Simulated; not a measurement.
Results of PBEsol (plane waves, PAW) for CsCl-type RbAu.

Settings: plane-wave cutoff 520 eV, 8×8×8 k mesh, Fermi–Dirac smearing 0.01 eV, scalar-relativistic PAW data made under PBE.

Cell (measured lattice):

AuRb is taken in the cubic space group Pm-3m (No. 221), the CsCl type structure, Pearson symbol cP2. Lattice parameters: a = b = c = 4.098 Å, α = β = γ = 90.00°. Au on 1a is coordinated by 8 Rb at 3.549 Å (cubic). Rb on 1b has 8 Au at 3.549 Å and 6 Rb at 4.098 Å and 12 Rb at 5.795 Å. (Neighbours: up to the widest gap in distance over summed covalent radii, below 1.35, at either atom.)

### Question
Give the computed band gap, smallest direct gap on the k points sampled and Γ–Γ gap.

### Answer

- band gap = 0.15 eV
- smallest direct gap on the k points sampled = 1.58 eV
- Γ–Γ gap = 7.17 eV

Note: cell and atoms aren't relaxed at this level (pressure -0.8 GPa).

Spin–orbit coupling is not included; it can close the smallest gap of 0.15 eV.

Computed values are for the static lattice.

It cost very roughly 7 core-seconds of CPU time.

The program is a quantum-chemistry and plane-wave code.
